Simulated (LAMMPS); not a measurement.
LAMMPS 22 Jul 2025, classical MD, Tersoff (SiO.tersoff): SiO2, 41472 atoms.

```text
units metal
atom_style atomic
read_data unit.data
replicate 12 12 12
pair_style tersoff
pair_coeff * * SiO.tersoff Si O
velocity all create 3000 4928 dist gaussian loop geom
fix 1 all nve
fix 2 all langevin 1500 1500 0.04 9876 zero yes
timestep 0.001
thermo 100
run 300
reset_timestep 0
write_restart start.rst
```

```text
read_restart start.rst
pair_style tersoff
pair_coeff * * SiO.tersoff Si O
neighbor 2.0 bin
neigh_modify every 1 delay 0 check yes
fix 1 all nve
timestep 0.001
thermo_style custom step temp pe etotal press
thermo_modify format float %.10g
thermo 100
group probe id 1:48
dump probe probe custom 1000000 forces.txt id fx fy fz
dump_modify probe sort id format float %.8g
run 600
```

box: 87.6 × 87.6 × 87.6 Å.

start: generated ideal β-cristobalite lattice, warmed in an untimed run.

Compared values: energy and forces of the first step, drift over the run.

Hardware: Arm Neoverse V2, 96 cores on 1 socket, no SMT, 1 L3 cache group.

Wall times, medians of two to five repeats, each run alone on the node (launch to exit). Unless noted, each process is bound to its own block of adjacent cores. The build: PyPI wheel: MPICH, OPENMP and OPT packages; another build can shift the numbers. Scratch files lie in a memory file system. A preparatory run goes ahead and isn't timed.

Started as
```bash
# ahead of the timed run: OMP_NUM_THREADS=1 mpirun -np 48 lmp -in in.warm -log none -nocite
OMP_NUM_THREADS=1 mpirun -np 32 lmp -in in.lmp -log log.lammps -nocite
```
(32 ranks, suffix = none (plain styles) (default)) it takes 0.94 s and 22 neighbour list builds.

Task: Estimate the wall time with 22 ranks × 4 threads, suffix = omp.

Result: About 0.48 s (3 runs within 1 %): 2.0× as fast, on 88 cores in place of 32, so 1.4× the core-time. The largest move is in pair forces (Pair): 0.69 s to 0.26 s. What the program resolved moves too: grid of ranks from 2 by 4 by 4 to 2 by 1 by 11. Change in the result: energy equal as printed, forces on 48 atoms equal as printed, drift of the total energy equal as printed.
